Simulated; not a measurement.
The work function (top / bottom face where they differ) in a series of structures.

Cell A: a slab of W (bcc, Im-3m) cut along (100), 32 atoms, square cell of 6.37 Å (40.5 Å²), symmetry P4mm, 12.0 Å thick under 16 Å of vacuum, in-plane vectors held at the crystal's; planes from bottom to top: W4 × 6 | W4O2 | Ba2; added, foreign or displaced atoms, above the top plane: two times O bound to 5 W at 2.11–2.29 Å; two times Ba bound to 4 W at 3.47 Å; spin state with PBE: run without spin, k-point mesh 6×6×1.
```
BaW14O
1.0
    6.36741     0.00000     0.00000
    0.00000     6.36741     0.00000
    0.00000     0.00000    28.01559
W O Ba
28 2 2
Cartesian
  0.00000   0.00000   8.14926
  3.18370   0.00000   8.14926
  0.00000   3.18370   8.14926
  3.18370   3.18370   8.14926
  1.59185   1.59185   9.55647
  4.77556   1.59185   9.55760
  1.59185   4.77556   9.55760
  4.77556   4.77556   9.55647
  0.00000   0.00000  11.18467
  3.18370   0.00000  11.18467
  0.00000   3.18370  11.18467
  3.18370   3.18370  11.18467
  1.59185   1.59185  12.75276
  4.77556   1.59185  12.77712
  1.59185   4.77556  12.77712
  4.77556   4.77556  12.75276
  0.00000   0.00000  14.34894
  3.18370   0.00000  14.34894
  0.00000   3.18370  14.34894
  3.18370   3.18370  14.34894
  1.59185   1.59185  15.86094
  4.77556   1.59185  16.02827
  1.59185   4.77556  16.02827
  4.77556   4.77556  15.86094
  0.00000   0.00000  17.55883
  3.18370   0.00000  17.55883
  0.00000   3.18370  17.55883
  3.18370   3.18370  17.55883
  1.59185   1.59185  17.96649
  4.77556   4.77556  17.96649
  4.77556   1.59185  20.19588
  1.59185   4.77556  20.19588
```

Cell B: a slab of W (bcc, Im-3m) cut along (100), 33 atoms, square cell of 6.37 Å (40.5 Å²), symmetry P4mm, 13.3 Å thick under 16 Å of vacuum, in-plane vectors held at the crystal's; planes from bottom to top: W4 × 6 | W4O2 | Sc | Ba | O; added, foreign or displaced atoms, above the top plane: two times O bound to 5 W at 2.08–2.29 Å; ScO bound through Sc to 4 W at 3.22 Å; Ba bound to 4 W at 3.71 Å; spin state with PBE: run without spin, k-point mesh 6×6×1.
```xyz
33
Lattice="6.3674 0.0000 0.0000 0.0000 6.3674 0.0000 0.0000 0.0000 29.2227" Properties=species:S:1:pos:R:3 pbc="T T T"
W      0.0064    -0.0064     8.1295
W      3.1773    -0.0064     8.1295
W      0.0064     3.1901     8.1295
W      3.1773     3.1901     8.1295
W      1.5919     1.5919     9.5357
W      4.7756     1.5919     9.5344
W      1.5919     4.7756     9.5390
W      4.7756     4.7756     9.5357
W     -0.0019     0.0019    11.1685
W      3.1856     0.0019    11.1685
W     -0.0019     3.1818    11.1685
W      3.1856     3.1818    11.1685
W      1.5919     1.5919    12.7297
W      4.7756     1.5919    12.7586
W      1.5919     4.7756    12.7473
W      4.7756     4.7756    12.7297
W     -0.0075     0.0075    14.3353
W      3.1912     0.0075    14.3353
W     -0.0075     3.1762    14.3353
W      3.1912     3.1762    14.3353
W      1.5919     1.5919    15.8319
W      4.7756     1.5919    16.0605
W      1.5919     4.7756    15.9235
W      4.7756     4.7756    15.8319
W      0.1062    -0.1062    17.5469
W      3.0775    -0.1062    17.5469
W      0.1062     3.2899    17.5469
W      3.0775     3.2899    17.5469
O      1.5919     1.5919    17.9090
O      4.7756     4.7756    17.9090
Sc     4.7756     1.5919    19.6896
O      4.7756     1.5919    21.4422
Ba     1.5919     4.7756    20.5988
```

Plane-wave PAW calculations with the program, its default PAW set, cutoff 420 eV. The structures are at rest with PBE, within the held lattices. Neutral cells; Fermi-Dirac smearing of at most 0.10 eV in the solids, energies taken to zero width. Larger cells are relaxed from a start prepared with the learned potential CHGNet, on a coarser mesh till forces fall under 0.03 eV/Å, which some starts already meet. No structure search was made; lower ones may exist. Spin-orbit coupling is left out. The d electrons get no Hubbard U. Values are for these cell sizes. A dispersion term ran beside these levels; it doesn't touch the electrons. Vacuum level less Fermi level; the slabs are metallic.

Question: What does PBE give for the work function (top / bottom face where they differ) of each cell (eV)?

Answer: 
```
system          PBE
------  -----------
A       2.13 / 4.11
B       3.50 / 4.11
```

With PBE the top face's value of B exceeds that of A by 1.37 eV.
